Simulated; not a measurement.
Results of PBEsol (PAW) for Sr3BiN (Pm-3m, No. 221, 5 atoms in the cell; start mp-570008).

Settings: plane-wave cutoff 500 eV, 8×8×8 k mesh, Fermi–Dirac smearing 0.05 eV, scalar-relativistic PAW data made under PBE.

Cell (relaxed at this level):

```yaml
crystal:
  lattice:
    - [5.17098, 0.00000, 0.00000]
    - [0.00000, 5.17098, 0.00000]
    - [0.00000, 0.00000, 5.17098]
  atoms:
    - { symbol: Sr, position: [0.50000, 0.50000, 0.00000] }
    - { symbol: Sr, position: [0.00000, 0.50000, 0.50000] }
    - { symbol: Sr, position: [0.50000, 0.00000, 0.50000] }
    - { symbol: Bi, position: [0.00000, 0.00000, 0.00000] }
    - { symbol: N, position: [0.50000, 0.50000, 0.50000] }
```

**Question.** Predict the band gap.

**Answer.** 
band gap: 0.20 eV (on the SCF k mesh)

Note: the relaxation could not lower the start's symmetry, so the cell can be a saddle point above a distorted one.

Spin–orbit coupling is not included; with these elements it can move the gap by several tenths of an eV or more.

Computed values are for the static lattice.

It cost around 50 core-seconds (rough) of CPU time.

A start named mp-… is a Materials Project structure, which need not be a measured phase.
